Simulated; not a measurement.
wurtzite CdS, (0001) cell, strained to CdSe (held in plane at the lattice of CdSe): strain +4.44 and +4.44 % in plane, -3.81 % along the normal after relaxing.

```yaml
crystal:
  lattice:
    - [4.38280, 0.00000, 0.00000]
    - [-2.19140, 3.79562, 0.00000]
    - [0.00000, 0.00000, 6.56914]
  atoms:
    - { symbol: Cd, position: [0.33333, 0.66667, 0.99123] }
    - { symbol: S, position: [0.33333, 0.66667, 0.38477] }
    - { symbol: Cd, position: [0.66667, 0.33333, 0.49123] }
    - { symbol: S, position: [0.66667, 0.33333, 0.88477] }
```

Levels used, each named beside its values: PBE (plane waves to 420 eV, PAW); r2SCAN (plane waves to 500 eV, PAW); PBE with spin-orbit coupling (plane waves to 420 eV, PAW); HSE06 (plane waves to 420 eV, PAW); HSE06 with spin-orbit coupling (plane waves to 420 eV, PAW). Geometries and values that name no level are of the first. Values not marked SOC have no spin–orbit coupling; PBE gaps are too small against experiment. Its k-point mesh 9×9×5, Fermi–Dirac width 0.01 eV. HSE06 ran on meshes of its own (6×6×3); its edges and gaps are taken over the mesh and over extra points off it, mostly where PBE has its edges.

All levels ran on one geometry.

```
level       mesh  gap (eV)  valence edge over the mean potential (eV)  conduction edge (eV)
---------  -----  --------  -----------------------------------------  --------------------
PBE        9×9×5      0.93                                       0.58                  1.51
r2SCAN     9×9×5      1.38                                       0.32                  1.70
HSE06      6×6×3       [?]                                        [?]                   [?]
PBE+SOC    9×9×5      0.93                                       0.59                  1.51
HSE06+SOC  6×6×3       [?]                                        [?]                   [?]
```

### Question
Complete the blanks.

### Answer

- HSE06, gap (eV): 1.92
- HSE06, valence edge over the mean potential (eV): -0.05
- HSE06, conduction edge (eV): 1.87
- HSE06+SOC, gap (eV): 1.91
- HSE06+SOC, valence edge over the mean potential (eV): -0.04
- HSE06+SOC, conduction edge (eV): 1.87
